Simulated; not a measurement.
Starting structure for O on the (100) surface of silicon (p(2x2) alternately buckled dimers; a constructed slab, bottom: monofluoride dimers), one in a cell of 60 Å², started at the site 'bridge Si-Si (span 3.9 Å)'.

```xyz
37
Lattice="7.7357 0.0000 0.0000 0.0000 7.7357 0.0000 0.0000 0.0000 30.5000" Properties=species:S:1:pos:R:3 pbc="T T T"
Si     2.6476     0.0000    11.3556
Si     5.1120     0.0000    11.3478
Si     2.6367     3.8679    11.3526
Si     5.1005     3.8679    11.3491
Si     1.9339     1.9339    12.5341
Si     5.8018     1.9339    12.5341
Si     1.9339     5.8018    12.5341
Si     5.8018     5.8018    12.5341
Si     0.0000     1.9339    13.9016
Si     3.8679     1.9339    13.9016
Si     0.0000     5.8018    13.9016
Si     3.8679     5.8018    13.9016
Si    -0.0689     0.0000    15.2651
Si     3.8821     0.0000    15.2746
Si    -0.0175     3.8679    15.2671
Si     3.9310     3.8679    15.2735
Si     1.9009     0.0000    16.5327
Si     5.7654     0.0000    16.7350
Si     1.9633     3.8679    16.5334
Si     5.8272     3.8679    16.7345
Si     1.9196     1.9336    17.8670
Si     5.8075     1.9335    18.1469
Si     1.9196     5.8021    17.8670
Si     5.8075     5.8022    18.1469
Si     0.1040     1.8169    19.4150
Si     3.7579     2.0497    19.3927
Si     0.1040     5.9189    19.4150
Si     3.7579     5.6861    19.3927
Si     0.6396     0.0000    20.8896
Si     2.8600     0.0000    20.1061
Si     1.0055     3.8679    20.1163
Si     3.2358     3.8679    20.8704
F      2.1340     0.0000     9.8194
F      5.6022     0.0000     9.8037
F      2.1186     3.8679     9.8182
F      5.5914     3.8679     9.8049
O      0.8225     1.9339    21.6696
```

Method: PBE (plane waves to 420 eV, PAW).

Model: 37-atom slab, 11.1 Å thick at the start with caps and adatoms under the adsorbate (thin: gaps and levels are the slab's own), 3x3x1 mesh, Fermi-Dirac 0.01 eV, dipole correction, 16 atoms held, the rest relaxed; no symmetry held; spin-polarised, no spin-orbit, no U, no dispersion correction. Held atoms (counted from 1): 1, 2, 3, 4, 5, 6, 7, 8, 9, 10, 11, 12, 33, 34, 35, 36.

Task: Which atoms move most when this structure relaxes, how far, and what energy is gained?

Result: the energy falls by 3.56 eV; the adsorbate broke or entered a bond of the host. The run ends with a moment of 0.0 μB a cell. At the end it is bonded to 2 Si. In PBE it is, or lies within 0.03 eV of, the lowest of the starts that converged. Moves over a fifth of the largest (Å, atoms counted from 1):

```tsv
atom	Δx	Δy	Δz
O37	-0.73	0.95	-1.02
Si31	0.15	0.22	0.18
```

Path of the relaxation:

| step | E − E_final (eV) | largest force component (eV/Å) |
|---|---|---|
| 1 | 3.556 | 2.641 |
| 3 | 2.307 | 0.808 |
| 5 | 1.862 | 0.619 |
| 7 | 1.610 | 1.019 |
| 10 | 0.297 | 0.772 |
| 12 | 0.036 | 0.359 |
| 15 | 0.004 | 0.132 |
| 17 | 0.000 | 0.012 |
